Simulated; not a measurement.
This concerns the energy of the reaction as written. Reaction: cell B + 4 C (graphite) → cell A. Negative: the products are lower in energy.

Cell A: a periodic stack of composition Ni6C6, 6.43 g/cm³, strained in plane, with a, b and their angle held at those of Ni (fcc, Fm-3m); spin state with PBE: parallel moments, net moment 3.5 μB a cell, k-point mesh 21×21×2.
```xyz
12
Lattice="2.4607 0.0000 0.0000 -1.2303 2.1310 0.0000 0.0000 0.0000 20.8858" Properties=species:S:1:pos:R:3 pbc="T T T"
Ni     0.0000     1.4207     0.0218
Ni     1.2303     0.7103     2.0274
Ni     0.0000     0.0000     4.0309
Ni     0.0000     1.4207     6.0429
Ni     1.2303     0.7103     8.0466
Ni     0.0000     0.0000    10.0522
C      0.0000     0.0000    12.1997
C      0.0000     1.4207    12.2033
C      0.0000     1.4207    15.4712
C      1.2303     0.7103    15.4716
C      0.0000     0.0000    18.7551
C      0.0000     1.4207    18.7598
```

Cell B: a periodic stack of composition Ni6C2, 8.23 g/cm³, strained in plane, with a, b and their angle held at those of Ni (fcc, Fm-3m); spin state with PBE: parallel moments, net moment 3.1 μB a cell, k-point mesh 21×21×3.
```
CELL_PARAMETERS angstrom
      2.46070     0.00000     0.00000
     -1.23035     2.13102     0.00000
      0.00000     0.00000    14.47549
ATOMIC_POSITIONS crystal
  Ni 0.33333 0.66667 0.00696
  Ni 0.66667 0.33333 0.14575
  Ni 0.00000 0.00000 0.28424
  Ni 0.33333 0.66667 0.42307
  Ni 0.66667 0.33333 0.56157
  Ni 0.00000 0.00000 0.70036
  C  0.00000 0.00000 0.84753
  C  0.33333 0.66667 0.85979
```

Reference: C (graphite, P6₃/mmc), 4 atoms in the cell, k-point mesh 18×18×6 on the run's own vectors. Conventional cell: a = 2.465 Å, b = 2.465 Å, c = 6.742 Å, α = 90.00°, β = 90.00°, γ = 120.00°.

All numbers come from an electronic-structure code, plane waves with PAW, the program's default PAW set, cutoff 420 eV. The structures are at rest with PBE+D3(BJ), within the held lattices; other levels are single points on them. Neutral cells; Fermi-Dirac smearing of at most 0.10 eV in the solids, energies taken to zero width. The lattices are those relaxed with PBE+D3(BJ) or held as stated, so at other levels the solids can be strained, which adds to the spread. The D3(BJ) term is counted only in PBE+D3(BJ); the other levels have no dispersion term. No zero-point or thermal terms. The structures are the rest points that the relaxations reached, not proven lowest. No search over spin orders was made beyond those shown. No correction for cell size. The state moves with the level: B has a net moment of 2.8 μB with LDA and 3.1 μB with PBE. Cell A has symmetry P3m1 and got no random move, so less symmetric positions, which may lie lower, weren't tried. Cell B has symmetry P-3m1 and got no random move, so less symmetric positions, which may lie lower, weren't tried.

Levels: PBE, PBE+D3(BJ), LDA, PBEsol, RPBE.

At which levels does the right-hand side lie lower?

Clearly at none of them. uphill: PBE (0.12), PBE+D3(BJ) (0.21), PBEsol (0.07), RPBE (0.15); too close to call: LDA (0.05) (values in eV; within 0.05 eV of zero counts as too close to call). The levels span 0.16 eV, from LDA (0.05) to PBE+D3(BJ) (0.21).
